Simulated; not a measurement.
**(HgS)6/(HgSe)12 zinc blende (111) superlattice on HgS (HgS held in this type, which need not be the stable form)**

A (111) superlattice of 6 double layers of HgS and 12 of HgSe (both in the zinc blende type), in-plane lattice that of HgS; the cell holds Hg18S6Se12 (HgS held in this type, which need not be the stable form).

Computed with PBE (plane waves to 420 eV, PAW). No spin–orbit coupling; with elements this heavy it can move edges by tenths of an eV. Its k-point mesh 9×9×1, Fermi–Dirac width 0.01 eV.

The period comes out as 65.74 Å and the in-plane lattice vector comes out as 4.237 Å. The strain of bulk HgSe held on this lattice, in plane and along the normal is -4.29 %, then +3.69 % and the PBE gap of the superlattice over the mesh and listed points off it is under 0.05 eV.

```
CELL_PARAMETERS angstrom
      4.23682     0.00000     0.00000
     -2.11841     3.66919     0.00000
      0.00000     0.00000    65.74257
ATOMIC_POSITIONS crystal
  Hg 0.00000 0.00000 0.00149
  S  0.00000 0.00000 0.04041
  Hg 0.33333 0.66667 0.05395
  S  0.33333 0.66667 0.09314
  Hg 0.66667 0.33333 0.10656
  S  0.66667 0.33333 0.14581
  Hg 0.00000 0.00000 0.15916
  S  0.00000 0.00000 0.19846
  Hg 0.33333 0.66667 0.21177
  S  0.33333 0.66667 0.25111
  Hg 0.66667 0.33333 0.26439
  S  0.66667 0.33333 0.30378
  Hg 0.00000 0.00000 0.31702
  Se 0.00000 0.00000 0.35808
  Hg 0.33333 0.66667 0.37430
  Se 0.33333 0.66667 0.41502
  Hg 0.66667 0.33333 0.43136
  Se 0.66667 0.33333 0.47200
  Hg 0.00000 0.00000 0.48841
  Se 0.00000 0.00000 0.52901
  Hg 0.33333 0.66667 0.54545
  Se 0.33333 0.66667 0.58601
  Hg 0.66667 0.33333 0.60247
  Se 0.66667 0.33333 0.64302
  Hg 0.00000 0.00000 0.65948
  Se 0.00000 0.00000 0.70003
  Hg 0.33333 0.66667 0.71649
  Se 0.33333 0.66667 0.75704
  Hg 0.66667 0.33333 0.77349
  Se 0.66667 0.33333 0.81404
  Hg 0.00000 0.00000 0.83049
  Se 0.00000 0.00000 0.87105
  Hg 0.33333 0.66667 0.88748
  Se 0.33333 0.66667 0.92806
  Hg 0.66667 0.33333 0.94446
  Se 0.66667 0.33333 0.98502
```
